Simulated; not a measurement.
CsPbI3, carrier doping

Consider CsPbI3 in the cubic perovskite structure (space group Pm-3m, No. 221; a = 6.390 Å).

Carriers are added at fixed cell with a uniform background; the Fermi–Dirac width is that of 300 K.

Computed with PBE, PAW, 420 eV (without spin-orbit coupling).

Notes on the quantities. Fermi level from band edge: Fermi level relative to the doped band's edge (positive inside the band; to 0.05 eV).

| variant | Fermi level from band edge | gap between the host's bands |
|---|---|---|
| undoped | – | 1.48 eV |
| electrons 2.0×10^21 cm⁻³ | [?] | [?] |
| electrons 3.0×10^21 cm⁻³ | +0.65 eV | 1.64 eV |
| holes 2.0×10^21 cm⁻³ | +0.65 eV | 1.50 eV |
| holes 3.0×10^21 cm⁻³ | +0.70 eV | 1.54 eV |

### Question
Fill in the withheld entries from the trend.

### Answer

- electrons 2.0×10^21 cm⁻³, Fermi level from band edge: +0.55 eV
- electrons 2.0×10^21 cm⁻³, gap between the host's bands: 1.59 eV

Carriers are added with a uniform compensating background; total energy and stress of such cells depend on the potential's zero and are not compared; many-body gap narrowing is missing at this level. Spin-orbit coupling, missing from the scalar runs, can matter with I and Pb. Stability against distortions was not tested. Many cubic perovskites are stable only at high temperature; tilts and polar distortions were not tested. This is not the structure that CsPbI3 has at room temperature and ambient pressure.
